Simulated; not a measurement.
For AlP (model structure, started from the h-BN type, P6₃/mmc, No. 194, 4 atoms in the cell), PBEsol (PAW) gives:

| Quantity | Value |
|---|---|
| lattice constant a | 4.063 Å |
| c axis length | 5.433 Å |

Q: What does PBE-D3(BJ) (PAW) give for the same quantities?

A: 
- lattice constant a: 4.046 Å (shrinks by 0.4 %)
- lattice parameter c: 5.420 Å (shrinks by 0.2 %)

Changes are worked out from the printed values.

Unless a cell is named, each level is at its own relaxed cell (PBEsol 19.42, PBE-D3(BJ) 19.21 Å³/atom).

The program's density-functional and Hartree–Fock values are scalar-relativistic unless marked +SOC, with PAW data made under PBE.

A model structure was made by putting elements into a prototype or built by hand; it is no filed structure, need not be a known phase, and can be a saddle point held by its symmetry.

The program is a code for electronic structure.
